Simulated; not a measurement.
## Hypothetical R3c PbZrO3, pressure series

The parent structure is PbZrO$_{3}$ (space group R3c, No. 161; a = 5.843 Å, c = 14.428 Å (hexagonal axes); a hypothetical phase, not in the database extracts checked).

Cell and atoms are relaxed at each pressure.

All numbers come from Kohn–Sham DFT with the PBEsol functional, run with PAW and 420 eV plane waves, no SOC.

| pressure (GPa) | band gap (eV) |
|---|---|
| -2 | 3.00 |
| 0 | 2.95 |
| 0.3 | ? |
| 0.7 | 2.94 |
| 1.5 | 2.93 |
| 3 | 2.90 |
| 5 | 2.88 |
| 7.5 | 2.84 |
| 10 | 2.81 |

Problem. Fit E_g = E₀ + αP + βP² to the rows shown and predict the withheld row.

Solution. Least squares on the printed values gives E₀ = 2.96 eV, α = -18.8 meV/GPa, β = 0.44 meV/GPa² (largest residual 0.01 eV); this predicts 2.95 eV, and the run gives 2.95 eV, in agreement.

Spin-orbit coupling, missing from the scalar runs, can matter with Pb. Load acts through the strain it causes; cell and atoms are relaxed under it. No phonon test of stability was made. Competing high-pressure phases were not computed.
